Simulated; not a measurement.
**Si: energy against volume**

Si (diamond, Fd-3m, 20.462 Å³/atom at rest, cube axes along x, y and z) under an equal strain ε along all three axes. PBE in a plane-wave DFT program (PAW, default set), 420 eV, 10×10×10 Γ-centred mesh, Fermi-Dirac smearing 0.05 eV; ions are relaxed within the symmetry of each cell.

Here V stands for volume and E for E less E0.

| volume (Å³/atom) | E less E0 (meV/atom) | pressure (GPa) |
|---|---|---|
| 18.675 | ? | ? |
| 19.259 | 21.78 | 6.12 |
| 19.555 | 12.04 | 4.43 |
| 19.854 | 5.26 | 2.85 |
| 20.156 | 1.29 | 1.37 |
| 20.462 | 0.00 | 0.00 |
| 20.770 | 1.26 | -1.29 |
| 21.082 | 4.95 | -2.49 |
| 21.397 | 10.94 | -3.60 |
| 21.714 | 19.13 | -4.64 |

Fit E of the 9 rows that show it with the third-order Birch-Murnaghan form, a cubic in V^(-2/3). With u = V^(-2/3) - 0.134, the rows have u = 0.005180, 0.003772, 0.002385, 0.001020, -0.000330, -0.001655, -0.002964, -0.004253, -0.005519. Least squares gives E = 0.073 + 465.9·u + 714573·u² + 850079·u³. Residuals (row less fit): 0.002, -0.003, 0.000, -0.003, 0.003, 0.005, 0.002, -0.011, 0.006; standard error 0.007 (degrees of freedom: 5). Its minimum lies at u = -0.000326, so V0 = (0.133674)^(-3/2) = 20.46. There d²E/du² = 1427000, so B0 = (4/9) × 20.46^(-7/3) × 1427000 × 0.160218 = 88.8 GPa (the last factor turns the table's units into GPa).

Problem. What does the fit predict for E at V = 18.675, and how far is the calculated value from it?

Solution. u = 0.008067, so E = 0.073 + 465.9 × 0.008067 + 714573 × 0.008067² + 850079 × 0.008067³ = 50.780 meV/atom. The calculation gives 50.69 meV/atom, 0.090 meV/atom below the prediction (0.2 % of the range of E in the table). The row lies outside the fitted rows, so this is an extrapolation. From the scatter of the fitted rows alone, a prediction at this place has a standard error of 0.032 meV/atom, so the miss is 2.8 times that.

Other structures, which can take over under pressure, weren't tried. Rows are the converged runs of the series near zero and its far end; series whose fitted rows scatter by over a few per cent of the range, as at a crossing or softening among them, aren't shown in this form.
